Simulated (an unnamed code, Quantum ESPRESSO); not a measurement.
LaOF (P1, 6 atoms in the cell) computed with different codes at matched settings

Self-consistent single point, at a second geometry (atoms moved at random). First geometry:

```
CELL_PARAMETERS angstrom
      3.97361     0.00000     0.00000
      0.00000     3.97361     0.00000
      0.00000     0.00000     5.67729
ATOMIC_POSITIONS crystal
  La 0.50000 0.00000 0.71571
  La 0.00000 0.50000 0.28429
  O  0.00000 0.00000 0.50000
  O  0.50000 0.50000 0.50000
  F  0.50000 0.50000 0.00000
  F  0.00000 0.00000 0.00000
```

Second geometry:
```
CELL_PARAMETERS angstrom
      3.97361     0.00000     0.00000
      0.00000     3.97361     0.00000
      0.00000     0.00000     5.67729
ATOMIC_POSITIONS crystal
  La 0.49809 0.01880 0.71795
  La 0.99964 0.49594 0.28149
  O  0.00346 0.98984 0.49526
  O  0.49488 0.49626 0.50115
  F  0.51727 0.49961 0.00571
  F  0.98667 0.99954 0.99843
```

Shared settings, as the unnamed code writes them: kpoints.mp_grid.grid = 8 8 5; scf.occupations.method = fixed. Potentials and cutoffs stand in the table.

| code | model | ΔF from the first geometry (meV/atom) | pressure (GPa) | largest force (eV/Å) | gap on the mesh (eV) | cutoff |
|---|---|---|---|---|---|---|
| unnamed code | PBEsol, PAW files made with PBE | 10.3 | 6.84 | 0.801 | 4.688 | 30.9 Ry |
| Quantum ESPRESSO | PBEsol, GBRV 1.5 ultrasoft (PBESOL) pseudopotentials | 10.3 | 7.32 | 0.823 | 4.758 | 40 Ry |

Size of the force on each atom (eV/Å): Sizes of forces hide their directions.

```csv
code,La1,La2,O3,O4,F5,F6
unnamed code,0.801,0.194,0.511,0.370,0.449,0.327
Quantum ESPRESSO,0.823,0.229,0.518,0.384,0.452,0.329
```

Gaps are read on the mesh.

The spread over the programs that give each value: ΔF from the first geometry within 0.0 meV/atom; pressure within 0.48 GPa; largest force within 0.022 eV/Å; gap on the mesh within 0.070 eV.

The unnamed code's pressure is given at a fixed set of plane waves, as the other plane-wave codes print theirs; with its correction for the finite basis it is 7.17 GPa (the shift of 0.33 GPa shows how far the cutoff is from converged).

The starting cell comes from a database of computed structures (which also holds hypothetical and non-ambient phases and stackings), without a prior relaxation at this level. Its lattice was rescaled by a random factor within 2.5 % of one. For this run, on top of that: atoms moved at random.

Left out of this page: CP2K (unsound by tests on forces, stress, charge or solver warnings).

Keys are those of the unnamed code.
